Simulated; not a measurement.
BP (Imm2), PBE with spin-orbit coupling, rigid bands: Condition of this run: uniaxial stress along [110] of -20 GPa (compression positive) (the target of the relaxation). band gap 0.36 eV, N_c = 1.70e19 cm⁻³ and N_v = 4.33e18 cm⁻³ at 300 K, conductivity masses along x (a = (0.07, 2.33, 2.23) Å; b = (2.33, 0.07, 2.23) Å; c = (2.40, 2.40, 0.00) Å) of 0.260 mₑ (electrons) and 0.282 mₑ (holes). Take k_BT = 0.02585 eV.

What thermal injection velocity √(2k_BT/πm) limits a ballistic channel along the direction named?

1.06e7 cm/s for electrons and 1.01e7 cm/s for holes, a ratio of √(m_h/m_e) = 1.04, for dilute carriers.

Find the intrinsic carrier density and the intrinsic Fermi level.

n_i = √(N_c N_v) exp(−E_g/2k_BT) = 8.58e18 × exp(−6.96) = 8.1e15 cm⁻³. The level lies (k_BT/2) ln(N_v/N_c) = -18 meV from mid-gap (positive towards the conduction band). Each 0.1 eV added to the gap lowers n_i by a factor of 6.9.

A film of it is 8 nm thick, with its normal along the direction named. Estimate the confinement energies in an infinite well.

ħ²π²/(2m t²) = 0.376 eV·nm²/(m/mₑ × t²) gives 22.6 meV for electrons and 20.8 meV for holes, so the gap would widen to about 0.40 eV. Finite barriers and nonparabolic bands lower this, and with several valleys or bands the heaviest mass along the normal sets the lowest level, not this average.

Rigid, parabolic bands with the computed gap; masses take one relaxation time for all states. Geometry: cell and atoms relaxed with PBEsol.
